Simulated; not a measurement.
Starting structure for a constructed model of the (100) surface of fcc Pd, a pseudomorphic layer of Re in the host's stacking (bottom of the slab: a bare face, its two planes held).

```xyz
7
Lattice="2.7886 0.0000 0.0000 0.0000 2.7886 0.0000 0.0000 0.0000 28.5000" Properties=species:S:1:pos:R:3 pbc="T T T"
Pd     1.3943     1.3943     8.1767
Pd     0.0000     0.0000    10.1485
Pd     1.3943     1.3943    12.1204
Pd     0.0000     0.0000    14.0922
Pd     1.3943     1.3943    16.0641
Pd     0.0000     0.0000    18.0359
Re     1.3943     1.3943    20.3233
```

These are PBE (plane waves to 420 eV, PAW) values and carry that method's errors.

Set-up: 7 atoms, 12.1 Å thick at the start; mesh 13x13x1; 0.1 eV smearing; dipole correction on; 2 atoms held, the rest relaxed; held to the start's symmetry, so lower structures may exist; no spin, no spin-orbit, no U. Held atoms (counted from 1): 1, 2.

Task: Which atoms move most when this structure relaxes, how far, and what energy is gained?

Result: the energy falls by 0.57 eV. It is one candidate, not shown to be the stable structure of the face. Moves over a fifth of the largest (Å, atoms counted from 1):

```tsv
atom	Δx	Δy	Δz
Re7	0.00	0.00	-0.38
Pd6	0.00	0.00	0.09
```

Path of the relaxation:

```csv
step,E − E_final (eV),largest force component (eV/Å)
1,0.567,1.833
2,0.058,0.853
3,0.027,0.685
4,0.000,0.028
5,0.000,0.030
6,0.000,0.014
```
